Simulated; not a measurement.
ZnSiP2, response to strain

Consider ZnSiP₂ in the chalcopyrite structure (space group I-42d, No. 122).

```
ZnSiP2
1.0
   -2.67654     2.67654     5.22259
    2.67654    -2.67654     5.22259
    2.67654     2.67654    -5.22259
Zn Si P
2 2 4
Cartesian
  0.00000   0.00000   0.00000
  0.00000   2.67654   2.61129
  0.00000   0.00000   5.22259
  2.67654   0.00000   2.61129
  1.26036   1.33827   6.52823
  1.33827  -1.26036   3.91694
  1.41617   1.33827   1.30565
  1.33827   3.93690  -1.30565
```

Strains are applied to the cell and any free atomic positions relax.

The values are results of PBEsol, scalar-relativistic without spin-orbit coupling, not measurements.

Notes on the quantities. pressure: mean of the normal stresses, compression positive; energy relative to the base: free energy F.

```json
[
 {"case": "base", "volume per atom": "18.71 Å³", "pressure": "0.00 GPa", "energy relative to the base": "0 meV/atom", "band gap": "1.16 eV", "electron mass": "1.4 mₑ along c, 0.25 mₑ across (at Γ)"},
 {"case": "isotropic strain +0.75 %", "volume per atom": "19.13 Å³", "pressure": "-1.97 GPa", "energy relative to the base": "+2.7 meV/atom", "band gap": "1.21 eV", "electron mass": "1.4 mₑ along c, 0.25 mₑ across (at Γ)"},
 {"case": "isotropic strain +1.50 %", "volume per atom": "19.56 Å³", "pressure": "-3.74 GPa", "energy relative to the base": "+10 meV/atom", "band gap": "1.27 eV", "electron mass": "1.4 mₑ along c, 0.25 mₑ across (at Γ)"},
 {"case": "isotropic strain +2.25 %", "volume per atom": "20.00 Å³", "pressure": "…", "energy relative to the base": "…", "band gap": "…", "electron mass": "1.5 mₑ along c, 0.26 mₑ across (at Γ)"},
 {"case": "isotropic strain +3.00 %", "volume per atom": "20.44 Å³", "pressure": "-6.73 GPa", "energy relative to the base": "+40 meV/atom", "band gap": "1.36 eV", "electron mass": "1.5 mₑ along c, 0.26 mₑ across (at Γ)"}
]
```

Question: Fill in the withheld entries from the trend.

Answer: 
- isotropic strain +2.25 %, pressure: -5.32 GPa
- isotropic strain +2.25 %, energy relative to the base: +23 meV/atom
- isotropic strain +2.25 %, band gap: 1.32 eV

Masses are band curvatures over ±0.01 Å⁻¹ around the edge. No phonon test of stability was made.
